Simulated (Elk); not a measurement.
Several settings converged on Sc (P-3m1, 2 atoms in the cell)

```yaml
crystal:
  lattice:
    - [1.65996, -2.87514, 0.00000]
    - [1.65996, 2.87514, 0.00000]
    - [0.00000, 0.00000, 5.28581]
  atoms:
    - { symbol: Sc, position: [0.33333, 0.66667, 0.25946] }
    - { symbol: Sc, position: [0.66667, 0.33333, 0.75000] }
```

Base method: Elk 10.2.4 with PBE, all-electron FP-LAPW, Elk's shipped species files, LAPW+lo basis.

Base settings: xctype = 20; rgkmax = 8; swidth = 0.00367493 Ha; ngridk = 5 5 3; gmaxvr = 16 1/bohr; nxoapwlo = 1; maxscl = 100.

**The k-point mesh**

The second cell is the first with its lattice scaled by 0.98.

Only quantities that move along the ladder and can be compared are tabulated.

```csv
ngridk,free energy less the last step's (meV/atom),energy of the compressed cell less the first (meV/atom)
2 2 1,-333.03,-63.50
3 3 2,71.69,4.16
5 5 3,11.30,8.88
6 6 4,-1.05,6.47
9 9 5,0.00,7.44
```

Coarsest ngridk that holds the energy of the compressed cell less the first within 2 meV/atom of the last step, with all finer ones: 5 5 3; the step before is off by 3.3 meV/atom.

Coarsest ngridk that holds the free energy within 5 meV/atom of the last step, with all finer ones: 6 6 4; the step before is off by 11 meV/atom.

**The k-point mesh at a smearing width of 0.02 eV**

In this ladder: swidth = 0.000734986 Ha.

Only quantities that move along the ladder and can be compared are tabulated.

```tsv
ngridk	free energy less the last step's (meV/atom)
4 4 2	-10.05
5 5 3	23.20
6 6 3	7.16
9 9 5	0.23
12 12 7	-0.26
15 15 8	0.00
```

Coarsest ngridk that holds the free energy within 2 meV/atom of the last step, with all finer ones: 9 9 5; the step before is off by 7.2 meV/atom.

**The k-point mesh at a smearing width of 0.3 eV**

In this ladder: swidth = 0.0110248 Ha.

Only quantities that move along the ladder and can be compared are tabulated.

```tsv
ngridk	free energy less the last step's (meV/atom)
4 4 2	2.17
6 6 3	0.29
9 9 5	0.06
12 12 7	0.00
```

Coarsest ngridk that holds the free energy within 1 meV/atom of the last step, with all finer ones: 6 6 3; the step before is off by 2.2 meV/atom.

On the base run: the starting cell has typed, rounded lattice constants, without a prior relaxation at this level. Its lattice was rescaled by up to half a per cent. One atom was moved a little off its site on purpose. Values depend on the basis (sphere radii, cutoffs, local orbitals), which need not be converged. Without a gap this mesh is coarse (it stands for a supercell whose shortest vector is 16 Å).
